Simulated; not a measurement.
## A computed series for CaSe: response to strain

The reference is CaSe in the rock salt structure (space group Fm-3m, No. 225).

```yaml
crystal:
  lattice:
    - [0.00000, 2.93425, 2.93425]
    - [2.93425, 0.00000, 2.93425]
    - [2.93425, 2.93425, 0.00000]
  atoms:
    - { symbol: Ca, position: [0.00000, 0.00000, 0.00000] }
    - { symbol: Se, position: [0.50000, 0.50000, 0.50000] }
```

Cartesian axes are those of the cell as printed.

Strains are applied to the cell and any free atomic positions relax; under biaxial strain the out-of-plane vector relaxes too.

Level of theory: PBEsol, spin-orbit coupling left out.

Notes on the quantities. in-plane stress: mean in-plane stress (compression positive).

| case | ratio −ε⊥/ε∥ | in-plane stress | shortest interatomic distance |
|---|---|---|---|
| base | – | – | 2.934 Å |
| biaxial strain −3.00 %, plane normal [001], relaxed out of plane | 0.33 | +4.8 GPa | 2.846 Å |
| biaxial strain −2.50 %, plane normal [001], relaxed out of plane | 0.33 | +3.9 GPa | 2.861 Å |
| biaxial strain −1.50 %, plane normal [001], relaxed out of plane | 0.32 | +2.2 GPa | 2.890 Å |
| biaxial strain +0.50 %, plane normal [001], relaxed out of plane | – | -0.6 GPa | 2.930 Å |
| biaxial strain +1.00 %, plane normal [001], relaxed out of plane | 0.32 | -1.2 GPa | 2.925 Å |
| biaxial strain +1.50 %, plane normal [001], relaxed out of plane | 0.32 | -1.8 GPa | 2.920 Å |
| biaxial strain +2.00 %, plane normal [001], relaxed out of plane | 0.31 | -2.3 GPa | 2.916 Å |
| biaxial strain +2.50 %, plane normal [001], relaxed out of plane | 0.31 | -2.8 GPa | 2.911 Å |
| biaxial strain +3.00 %, plane normal [001], relaxed out of plane | 0.31 | -3.2 GPa | 2.907 Å |

Stability against distortions was not tested.
